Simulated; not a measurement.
Output of a run (abridged):

```
WARN the atoms were moved onto the symmetric positions of the space group found under crystal.symmetry.tolerance 1.0e-5 (fractional …
WARN dft: RAYON_NUM_THREADS=1 ignored (pool sized by the plan → 1); use --threads N
Pseudopotentials: kind: paw
Pseudopotential: Mn, paw, valence charge 15
Pseudopotential: Sn, paw, valence charge 14
Crystal: 16 atoms, lattice volume = 433.736 Å³
Basis set: ecut = 420.4159175005146 eV, 8427 PW (Γ), exchange–correlation on 80×80×240 points (8 copies of the dense FFT grid, shifted against one another)
Bands: 171, of which v1, the nominal top of the filled ones, is band 118 counted from 1 (117 counted from 0)
Symmetry: 6 space group operations
k-points: 5 of 25 (time reversal used)
Initial density: superposition of atomic densities (neutral atoms: chi_scale 0, normalization atom)
Starting moments: Σ|m| = 48 μB on 12 of 16 sites
Initial wavefunctions: pseudopotential atomic-orbital guess
Eigensolver: davidson
Functional: x = pbe(κ = 0.804, μ = 0.2195149727645171), c = pbe(β = 0.06672455060314922)
SCF iter   1: F=—  HF=-70872.473164 eV  |F-HF|=—  |Δ(HF+E_count)|=         —  Δρ=5.50e-2 (↑5.50e-2 ↓5.37e-2)  dr2=2.45e1  dr2_m=1.10e1  M=37.339 μB ∫|m|=38.521 μB  β_m=1.00  ethr=3.10e-3  p=0.000 e·Å  D=1.81e-13 V/Å  ΔV_dip=-0.00 eV  [...]
Mixer restart at iter 1: flushing history
all-band conjugate gradients solve this SCF's bands
efield: sawtooth ramp at fractional position 0.9500 (placed from the atoms, in the widest stretch of the axis that holds none …
preconditioner: auto → LDOS
spin=Collinear: LDOS preconditioning applied to the charge; magnetization (m = ρ↑ − ρ↓) channel mixes plain (no charge-response kernel on spin).
   [... lines left out ...]
SCF iter  19: F=-70875.347530 eV  HF=-70875.347530 eV  |F-HF|=1.17e-8  |Δ(HF+E_count)|=   2.87e-8  S|Δr|=    0.00e0  Δρ=9.80e-7 (↑9.80e-7 ↓9.63e-7)  dr2=1.14e-8  dr2_m=1.40e-9  M=38.972 μB ∫|m|=40.640 μB  ethr=4.24e-11  p=-0.000 e·Å  D=-2.08e-8 V/Å  [...]
WARN: efield: at this solve's end the planar-averaged density reaches 7.05e-4 e/Å³ inside the ramp window [0.8903, 0.1097] (bound 1e-5 e/Å³) …
SCF 1 converged in 19 iterations: F = -70875.347530 eV  dr2 = 1.14e-8
WARN: an SCF from ferrimagnetic starting moments (-4.00, -4.00, 4.00, 4.00, 4.00, 4.00, -4.00, -4.00, 4.00, 4.00, 4.00, 4.00, 0.00, 0.00, 0.00, 0.00 Bohr …
Stability not checked (fill_not_monotonic)
SCF converged after 19 iterations
Magnetization: 38.9719 μB (137.4860 up, 98.5140 down)
Absolute magnetization: 40.6703 μB (∫|ρ↑−ρ↓|, with the PAW one-centre terms)
Spin contamination: 0.7094 ħ² per cell (⟨S²⟩ above its minimum at these occupations)
Per-site moments (μB) at R_I (Å): [(2.8218925328859283, 1.0956215806372234), (3.4322323429439474, 1.095622708310666), (3.432232342943946, 1.095622708310666), (2.8218925328859346, 1.0956215806372231), (2.821892532885933, 1.0956215806372231), [...]
Free energy (F): -70875.347530 eV
Harris-Foulkes:  -70875.347530 eV  (|F-HF|=1.17e-8)
Internal energy: -70875.345295 eV  (E = F + TS)
E sigma→0 (E₀):  -70875.346785 eV
Entropy (-TS):   -0.002235 eV (-0.140 meV/atom)
Fermi energy:    7.059756 eV
Dipole field:    D = -0.000000 V/Å  (p = -0.000000 e·Å, saw-weighted, corrected)
Work function:   Φ+ = withheld (plateau slope 6.1e-2 eV/Å)   Φ− = withheld (plateau slope 6.1e-2 eV/Å)
Levels:          The Fermi level and band energies are counted from a zero that moves with the ramp; work functions are not
   [... lines left out ...]
  atom  12  Mn     0.10067483     0.05812465    -0.12735517
  atom  13  Sn     0.00000000     0.00000000    -0.71280391
  atom  14  Sn    -0.00000000     0.00000000     0.26493130
  atom  15  Sn     0.00000000    -0.00000000    -0.26492506
  atom  16  Sn    -0.00000000    -0.00000000     0.71280394
  max |Σ_I F_I| component: 1.01e-7 eV/Å
--- Band table (eV; the first three rows and the last of 10) ---
  k-point 0 ↑: bands = ["-73.5908", "-73.5908", "-73.5669", "-73.5669", "-73.5669", "-73.5669", "-73.1324", "-73.1165", "-73.1044", "-73.1044", "-73.0967", "-73.0967", "-42.4947", "-42.4944", "-42.4665", "-42.4665", "-42.4663", "-42.4663", [...]
  k-point 1 ↑: bands = ["-73.5890", "-73.5890", "-73.5686", "-73.5686", "-73.5669", "-73.5669", "-73.1305", "-73.1150", "-73.1062", "-73.1044", "-73.0983", "-73.0966", "-42.4924", "-42.4920", "-42.4684", "-42.4682", "-42.4663", "-42.4661", [...]
  k-point 2 ↑: bands = ["-73.5853", "-73.5853", "-73.5724", "-73.5724", "-73.5669", "-73.5669", "-73.1265", "-73.1129", "-73.1084", "-73.1044", "-73.1022", "-73.0966", "-42.4875", "-42.4872", "-42.4725", "-42.4723", "-42.4660", "-42.4658", [...]
  k-point 4 ↓: bands = ["-70.0528", "-70.0383", "-70.0345", "-70.0340", "-70.0258", "-70.0226", "-69.8844", "-69.8844", "-69.8743", "-69.8743", "-69.8663", "-69.8663", "-38.9745", "-38.9634", "-38.9496", "-38.9396", "-38.9375", "-38.9189", [...]
```

The structure:

```
CELL_PARAMETERS angstrom
      5.46751     0.00000     0.00000
     -2.73375     4.73500     0.00000
      0.00000     0.00000    16.75390
ATOMIC_POSITIONS crystal
  Mn 0.83807 0.67614 0.43281
  Mn 0.16193 0.32386 0.29844
  Mn 0.16193 0.83807 0.29844
  Mn 0.83807 0.16193 0.43281
  Mn 0.32386 0.16193 0.43281
  Mn 0.67614 0.83807 0.29844
  Mn 0.83807 0.67614 0.70156
  Mn 0.16193 0.32386 0.56719
  Mn 0.16193 0.83807 0.56719
  Mn 0.83807 0.16193 0.70156
  Mn 0.32386 0.16193 0.70156
  Mn 0.67614 0.83807 0.56719
  Sn 0.66667 0.33333 0.29844
  Sn 0.33333 0.66667 0.43281
  Sn 0.66667 0.33333 0.56719
  Sn 0.33333 0.66667 0.70156
```
Moments meant for the start (each program seeds them in its own way; μB, in the order of the atoms Mn Mn Mn Mn Mn Mn Mn Mn Mn Mn Mn Mn Sn Sn Sn Sn): 4.0 4.0 4.0 4.0 4.0 4.0 4.0 4.0 4.0 4.0 4.0 4.0 0.0 0.0 0.0 0.0.

Q: Write an input that gives this output.

A: Other spellings and defaults could give the same log, and not every line can be read from it. The input that was run (DFT, PBE, plane waves, PAW files):

Input:
```yaml
crystal:
  lattice:
    - [5.467507, 0.000000, 0.000000]
    - [-2.733754, 4.735001, 0.000000]
    - [0.000000, 0.000000, 16.753900]
  atoms:
    - { symbol: Mn, position: [0.838071, 0.676141, 0.432813], spin: 4.0 }
    - { symbol: Mn, position: [0.161930, 0.323859, 0.298438], spin: 4.0 }
    - { symbol: Mn, position: [0.161930, 0.838070, 0.298438], spin: 4.0 }
    - { symbol: Mn, position: [0.838071, 0.161930, 0.432813], spin: 4.0 }
    - { symbol: Mn, position: [0.323859, 0.161930, 0.432813], spin: 4.0 }
    - { symbol: Mn, position: [0.676141, 0.838071, 0.298438], spin: 4.0 }
    - { symbol: Mn, position: [0.838071, 0.676141, 0.701562], spin: 4.0 }
    - { symbol: Mn, position: [0.161930, 0.323859, 0.567187], spin: 4.0 }
    - { symbol: Mn, position: [0.161930, 0.838071, 0.567187], spin: 4.0 }
    - { symbol: Mn, position: [0.838071, 0.161930, 0.701562], spin: 4.0 }
    - { symbol: Mn, position: [0.323859, 0.161930, 0.701562], spin: 4.0 }
    - { symbol: Mn, position: [0.676141, 0.838071, 0.567187], spin: 4.0 }
    - { symbol: Sn, position: [0.666667, 0.333333, 0.298438] }
    - { symbol: Sn, position: [0.333333, 0.666667, 0.432813] }
    - { symbol: Sn, position: [0.666667, 0.333333, 0.567187] }
    - { symbol: Sn, position: [0.333333, 0.666667, 0.701562] }
basis:
  ecutwfc: 30.9 Ry
kpoints:
  mp_grid:
    grid: [5, 5, 1]
hamiltonian:
  xc: pbe
  pseudopotentials:
    paw: { folder: ./paw }
    kind: paw
magnetization:
  spin_polarized: true
efield:
  axis: 3
  dipole_correction: true
scf:
  occupations:
    method: cold
    width: 0.0037 Ry
output:
  forces: true
  eigenvalues: true
```

The starting cell comes from a database of computed structures (which also holds hypothetical and non-ambient phases and stackings), without a prior relaxation at this level. The slab is cut from that crystal, and its faces are unrelaxed. Its lattice was rescaled in the plane by a random factor within 2.5 % of one. The magnetic order is the one reached from the typed start; others were not searched systematically. The program warned that, by what it read of turns of the moments, another magnetic order lies lower.

The program is a code for electronic structure.
